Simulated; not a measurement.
Step 4 of a relaxation of a melt-quenched model of amorphous Zr$_{20}$O$_{41}$Zn. It is a model cell: composition and starting density were chosen by hand, and all elements were melted together.

```
ZnZr20O41
1.0
    9.26532     0.21532    -0.01748
    0.21532     9.18217    -0.17094
   -0.01748    -0.17094     9.28041
Zr O Zn
20 41 1
Cartesian
  4.42098   7.99348   1.21639
  8.96137   3.01545   0.54286
  0.32746   6.73248   4.67629
  1.09970   0.76277   2.66071
  2.05725   7.91071   7.60060
  0.68732   6.51099   1.29875
  7.63034   9.13574   8.74793
  0.47243   1.20100   6.23246
  3.45897   7.60865   4.43627
  6.35129   2.98402   7.56723
  4.31835   0.68885   7.36399
  7.40871   8.88636   2.66245
  0.28701   4.43121   7.08120
  1.93582   3.98408   3.43808
  7.97725   3.15258   4.17312
  4.37218   1.70177   4.18933
  6.63839   6.58470   5.84847
  3.83366   4.75782   6.03922
  4.98878   5.27809   2.63492
  2.67860   3.32956  -0.06148
  2.04005   7.60653   0.32525
  4.01503   8.58480   8.60055
  2.22696   5.56895   4.81008
  3.24152   4.09097   1.71921
  0.85200   4.63810   0.43893
  7.75306   2.63270   6.15482
  3.45807   9.17508   2.67248
  0.65412   2.54456   7.98853
  6.33194   1.46933   3.56418
  3.33143   6.62520   2.62921
  7.21153   2.29128  -0.05287
  2.49493   4.34835   7.49077
  5.00227   6.13877   4.67463
  4.41547   2.42973   8.58982
  4.00160   3.85297   4.06646
  0.71470   3.32118   5.34326
  5.65082   4.88786   6.91328
  4.38709  -0.00989   5.32937
  0.42760   5.44058   3.07991
  0.41405   7.97121   2.83594
  8.58804   0.85455   1.40924
  6.30149   0.80779   7.38984
  2.30150   1.98741   3.87490
  8.94556   1.22998   4.25413
  0.13223   2.90290   2.63757
  2.28806   0.73894   7.05848
  6.68731   4.27416   3.08610
  6.84345   7.41516   7.63064
  4.62298   2.53779   6.05138
  1.61974   8.32186   5.14629
  1.64963   1.82161   0.91381
  8.19628   7.40990   0.70950
  3.50877   6.94930   6.54293
  7.85091   4.42463   8.36738
  6.18209   9.18837   0.92953
  5.85383   7.53030   2.72801
  7.72634   7.83752   4.62323
  5.14395   6.00533   0.71185
  9.35643   9.27237   7.48859
  0.69537   6.41843   6.95080
  8.18575   5.35773   5.48754
  6.86912   5.97180   9.02255
```

The numbers are results of PBE, scalar-relativistic without spin-orbit coupling (plane waves to 420 eV, PAW), not measurements. Sampling: the zone centre alone; Fermi-Dirac width 0.02 eV; no spin polarisation.

Q: Give the forces on the atoms.

A: 
```csv
atom,Fx,Fy,Fz
Zr1,-0.05,-0.09,-0.36
Zr2,0.07,-0.11,0.07
Zr3,0.03,0.15,-0.05
Zr4,0.00,-0.09,0.05
Zr5,-0.05,0.03,0.00
Zr6,0.07,-0.01,0.12
Zr7,-0.04,-0.03,-0.09
Zr8,-0.01,-0.07,-0.03
Zr9,0.03,-0.05,0.03
Zr10,-0.01,0.00,0.03
Zr11,-0.07,-0.01,-0.13
Zr12,0.09,0.05,0.15
Zr13,0.11,-0.10,0.16
Zr14,-0.09,-0.03,0.00
Zr15,-0.18,0.13,-0.22
Zr16,0.08,-0.02,-0.08
Zr17,-0.25,0.20,0.29
Zr18,-0.02,0.09,-0.20
Zr19,0.24,-0.11,-0.10
Zr20,-0.11,-0.08,0.08
O21,-0.07,-0.05,-0.03
O22,0.01,-0.06,0.05
O23,-0.02,0.01,0.03
O24,0.04,-0.01,-0.04
O25,0.03,-0.02,-0.09
O26,0.04,0.13,0.12
O27,-0.07,-0.01,0.09
O28,-0.05,0.07,-0.01
O29,-0.11,0.06,0.06
O30,-0.06,0.06,-0.04
O31,-0.08,0.11,-0.09
O32,-0.09,-0.10,0.04
O33,0.02,-0.05,0.12
O34,0.05,0.02,0.02
O35,0.03,0.10,0.04
O36,0.01,-0.02,-0.05
O37,0.21,0.07,0.07
O38,0.04,0.03,0.08
O39,-0.01,-0.10,-0.09
O40,0.13,0.03,0.01
O41,0.00,-0.07,-0.06
O42,0.06,-0.09,0.01
O43,0.03,-0.05,0.02
O44,0.07,-0.08,0.08
O45,-0.02,0.15,0.01
O46,0.01,0.00,-0.03
O47,0.00,-0.02,0.00
O48,-0.03,0.03,-0.11
O49,0.10,-0.02,0.16
O50,-0.02,-0.05,0.07
O51,0.12,0.12,-0.07
O52,-0.17,-0.05,-0.17
O53,0.04,-0.01,-0.04
O54,0.04,-0.25,0.01
O55,-0.08,-0.04,-0.14
O56,0.07,-0.05,0.11
O57,-0.07,-0.04,0.16
O58,0.41,0.17,-0.21
O59,-0.04,-0.08,-0.01
O60,0.05,0.12,-0.03
O61,0.08,-0.08,-0.07
Zn62,-0.55,0.30,0.28
```
(forces in eV/Å)
